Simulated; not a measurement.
Band offsets of AgCl against MgSe

Offsets in eV, AgCl less MgSe, by the potential line-up in superlattices of n layers of MgSe and m of AgCl; lattices are PBE's; HSE06 edges stand on the PBE line-up; where a layer carries a field, the mean of both interfaces. Materials are held in the type named, stable or not.

Levels used, each named beside its values: PBE (plane waves to 420 eV, PAW); HSE06 (plane waves to 420 eV, PAW). Geometries and values that name no level are of the first. Spin–orbit coupling is left out; PBE gaps are too small against experiment. HSE06 ran on meshes of its own (5×5×4); its edges and gaps are taken over the mesh and over extra points off it, mostly where PBE has its edges.

| type and plane | in-plane lattice | n/m | interfaces | ΔEv PBE | ΔEc PBE | ΔEv HSE06 | ΔEc HSE06 |
|---|---|---|---|---|---|---|---|
| (1) rock salt (001) | AgCl | 6/6 | plain | -0.63 | -1.32 | -1.10 | -1.11 |
| (2) rock salt (001) | BaO | 6/6 | plain | -0.54 | -1.33 | -1.00 | -1.13 |
| (3) rock salt (001) | MgSe | 6/6 | plain | -0.36 | -1.35 | -0.81 | -1.16 |
